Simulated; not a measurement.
Data:

```
CSi
1.0
    3.07569     0.00000     0.00000
    0.00000    10.07065     0.00000
    1.53784     0.00000     2.66363
Si C
4 4
Direct
  0.66667   0.06216   0.66667
  0.33333   0.56216   0.33333
  0.00000   0.31211   0.00000
  0.00000   0.81211   0.00000
  0.66667   0.25020   0.66667
  0.33333   0.75020   0.33333
  0.00000   0.49954   0.00000
  0.00000   0.99954   0.00000
```

Space group of this cell: P6_3mc. The cell is taken as given.

These are r2SCAN (plane waves, PAW) values and carry that method's errors.

The current runs along the normal of the first two printed vectors; no spin-orbit coupling. Scaled by the factor s: the length along the current (ions clamped). Meshes 12×4×12 and 10×4 across the current in all rows.

| s | mean pressure (GPa) | band gap (eV) |
|---|---|---|
| 0.97 | 8.1 | 2.38 |
| 1.00 | 0.4 | 2.60 |
| 1.03 | -5.8 | ? |

### Question
Take the slope of the band gap against ln s from the two given rows, extrapolate to s = 1.03, and say what the run there gives.

### Answer
Slope = (2.38 − 2.60) / ln 0.97 = 7.22 eV. The line gives 2.60 + (7.22) × ln 1.03 = 2.81 eV. The run gives 2.45 eV, 0.36 eV under the line, 170 % of the predicted step.
